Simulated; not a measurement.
Starting structure for Cu on the (0001) surface of wurtzite GaN (2x2 Ga adatom at T4; a constructed slab, bottom: 3 H on 4 bottom sites), one in a cell of 36 Å², started at the site 'hollow Ga-Ga-Ga over Ga at depth 2.1 Å'.

Host crystal: wurtzite GaN, with a band gap (PBE, scalar-relativistic without spin-orbit coupling).

```
CELL_PARAMETERS angstrom
      6.43695     0.00000     0.00000
     -3.21848     5.57456     0.00000
      0.00000     0.00000    33.00000
ATOMIC_POSITIONS crystal
  N  0.33364 0.16636 0.32306
  N  0.83272 0.16636 0.32304
  N  0.33364 0.66728 0.32304
  N  0.83332 0.66668 0.32083
  Ga 0.16664 0.33336 0.34201
  Ga 0.67413 0.34820 0.34087
  Ga 0.15180 0.82587 0.34087
  Ga 0.67408 0.82592 0.34090
  N  0.16667 0.33333 0.40089
  N  0.66667 0.33333 0.40089
  N  0.16667 0.83333 0.40089
  N  0.66667 0.83333 0.40089
  Ga 0.33333 0.16667 0.42048
  Ga 0.83333 0.16667 0.42048
  Ga 0.33333 0.66667 0.42048
  Ga 0.83333 0.66667 0.42048
  N  0.33311 0.16689 0.48007
  N  0.83333 0.16602 0.48012
  N  0.33398 0.66667 0.48012
  N  0.83289 0.66711 0.48017
  Ga 0.16644 0.33356 0.49994
  Ga 0.66714 0.33362 0.49977
  Ga 0.16638 0.83286 0.49977
  Ga 0.66670 0.83330 0.50049
  N  0.16617 0.33383 0.55929
  N  0.66762 0.33374 0.55919
  N  0.16626 0.83238 0.55919
  N  0.66663 0.83337 0.56087
  Ga 0.33339 0.16661 0.57916
  Ga 0.83589 0.17194 0.57973
  Ga 0.32806 0.66411 0.57973
  Ga 0.83600 0.66400 0.57967
  N  0.33337 0.16663 0.63645
  N  0.83583 0.17164 0.64029
  N  0.32836 0.66417 0.64029
  N  0.83588 0.66412 0.64025
  Ga 0.16931 0.33069 0.66341
  Ga 0.66143 0.33071 0.66340
  Ga 0.16929 0.83857 0.66340
  Ga 0.66671 0.83329 0.64961
  H  0.33201 0.16799 0.29198
  H  0.83597 0.16796 0.29195
  H  0.33204 0.66403 0.29195
  Ga 0.33334 0.16666 0.71460
  Cu 0.66667 0.83333 0.72854
```

Level of theory: PBE (plane waves to 420 eV, PAW).

Model: 45-atom slab, 13.9 Å thick at the start with caps and adatoms under the adsorbate (thin: gaps and levels are the slab's own), 4x4x1 mesh, Fermi-Dirac 0.01 eV, dipole correction, 23 atoms held, the rest relaxed; symmetry of the start imposed; spin-polarised, no spin-orbit, no U, no dispersion correction. Held atoms (counted from 1): 1, 2, 3, 4, 5, 6, 7, 8, 9, 10, 11, 12, 13, 14, 15, 16, 17, 18, 19, 20, 41, 42, 43.

Q: Which atoms move most when this structure relaxes, how far, and what energy is gained?

A: the energy falls by 1.09 eV. The run ends with a moment of 0.5 μB a cell, a value that depends on the mesh. At the end it is bonded to 3 Ga. In PBE this state lies 0.08 eV over the lowest of the starts that converged ('over Ga at depth 1.7 Å #2', where the adsorbate broke or entered a bond of the host). Moves over a fifth of the largest (Å, atoms counted from 1):

| atom | Δx | Δy | Δz |
|---|---|---|---|
| Cu45 | 1.56 | -0.90 | -0.44 |

Path of the relaxation:

| step | E − E_final (eV) |
|---|---|
| 1 | 1.086 |
| 4 | 0.533 |
| 6 | 0.516 |
| 9 | 0.478 |
| 11 | 0.385 |
| 14 | 0.177 |
| 16 | 0.035 |
| 20 | 0.000 |
